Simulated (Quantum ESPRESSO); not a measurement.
Input and output of a self-consistent single point for the (110) slab of CdSe (cut from a parent of space group no. 186; 16 atoms in the cell) (Quantum ESPRESSO).

Method: PBE, GBRV 1.5 ultrasoft (PBE) pseudopotentials (plane waves; Quantum ESPRESSO 7.5).

```xyz
16
Lattice="7.1047 0.0000 0.0000 0.0000 7.5435 0.0000 0.0000 0.0000 16.5191" Properties=species:S:1:pos:R:3 pbc="T T T"
Cd     3.5527     4.3432     5.0000
Cd     0.0004     1.8287     5.0000
Cd     3.5527     0.5715     7.1730
Cd     0.0004     5.6004     7.1730
Cd     3.5527     4.3432     9.3461
Cd     0.0004     1.8287     9.3461
Cd     3.5527     0.5715    11.5191
Cd     0.0004     5.6004    11.5191
Se     0.8816     4.3432     5.0000
Se     4.4340     1.8287     5.0000
Se     0.8816     0.5715     7.1730
Se     4.4340     5.6004     7.1730
Se     0.8816     4.3432     9.3461
Se     4.4340     1.8287     9.3461
Se     0.8816     0.5715    11.5191
Se     4.4340     5.6004    11.5191
```

Reference input (self-consistent single point, DFT, PBE, plane waves, GBRV 1.5 ultrasoft (PBE) pseudopotentials): ecutwfc = 40 Ry; ecutrho = 200 Ry; occupations = smearing; smearing = methfessel-paxton; degauss = 0.0099958 Ry; mixing_mode = local-TF; potentials = {Cd: cd_pbe_v1.uspp.F.UPF, Se: se_pbe_v1.uspp.F.UPF}; K_POINTS = automatic 3 3 1 0 0 0; conv_thr = 1e-09 Ry; mixing_beta = 0.3. This run's input differs from it in these lines:

```diff
@@ -13,4 +13,4 @@
  ntyp = 2,
- ecutwfc = 40,
- ecutrho = 200,
+ ecutwfc = 80,
+ ecutrho = 400,
  occupations = 'smearing',
```

Log, with long lists cut:

```
     Self-consistent Calculation

     iteration #  1     ecut=    80.00 Ry     beta= 0.30

---- Real-time Memory Report at c_bands before calling an iterative solver
          2681 MiB given to the printing process from OS
          1235 MiB allocation reported by mallinfo(arena+hblkhd)
------------------

     Threshold (ethr) on eigenvalues was too large:
     Diagonalizing with lowered threshold

---- Real-time Memory Report at c_bands before calling an iterative solver
          3592 MiB given to the printing process from OS
          1260 MiB allocation reported by mallinfo(arena+hblkhd)
------------------

   [... lines left out ...]
          3820 MiB given to the printing process from OS
          1573 MiB allocation reported by mallinfo(arena+hblkhd)
------------------

     negative rho (up, down):  1.788E-01 0.000E+00

     total energy              =   -1267.15782730 Ry
     estimated scf accuracy    <          2.3E-09 Ry

     iteration # 18     ecut=    80.00 Ry     beta= 0.30

---- Real-time Memory Report at c_bands before calling an iterative solver
          3820 MiB given to the printing process from OS
          1573 MiB allocation reported by mallinfo(arena+hblkhd)
------------------

     negative rho (up, down):  1.788E-01 0.000E+00
     End of self-consistent calculation

     the Fermi energy is     0.4469 ev

!    total energy              =   -1267.15782730 Ry
     estimated scf accuracy    <          1.7E-10 Ry
     smearing contrib. (-TS)   =       0.00000047 Ry
     internal energy E=F+TS    =   -1267.15782777 Ry

     convergence has been achieved in  18 iterations

     negative rho (up, down):  1.788E-01 0.000E+00

     Forces acting on atoms (cartesian axes, Ry/au):

     atom    1 type  1   force =    -0.01605643   -0.02352104    0.02716278
     atom    2 type  1   force =    -0.01605636    0.02352085    0.02716328
     atom    3 type  1   force =     0.00185876    0.00287463   -0.00520645
     atom    4 type  1   force =     0.00185839   -0.00287552   -0.00520630
     atom    5 type  1   force =     0.00185876    0.00287463    0.00520645
   [... lines left out ...]
     Total force =     0.100383     Total SCF correction =     0.000042
   [... lines left out ...]

     negative rho (up, down):  1.788E-01 0.000E+00
          total   stress  (Ry/bohr**3)                   (kbar)     P=       -1.92
  -0.00003604  -0.00000000   0.00000000           -5.30       -0.00        0.00
  -0.00000000  -0.00001304   0.00000000           -0.00       -1.92        0.00
   0.00000000   0.00000000   0.00000991            0.00        0.00        1.46

   JOB DONE.
```

The run converged in 18 iterations. Against the reference run the free energy falls by 49.3 meV/atom, the largest force moves little (1.011 to 1.012 eV/Å) and the gap on the mesh hardly changes (0.890 to 0.891 eV).

The starting cell comes from a database of computed structures (which also holds hypothetical and non-ambient phases and stackings), without a prior relaxation at this level. The slab is cut from that crystal, and its faces are unrelaxed. Its lattice was rescaled in the plane by a random factor within 2.5 % of one. Spin polarisation is off, though cut faces can carry moments; a gap of a slab can lie between surface states. Forces in this geometry exceed 1 eV/Å.

Cost on one core of a shared machine: roughly 20 min.
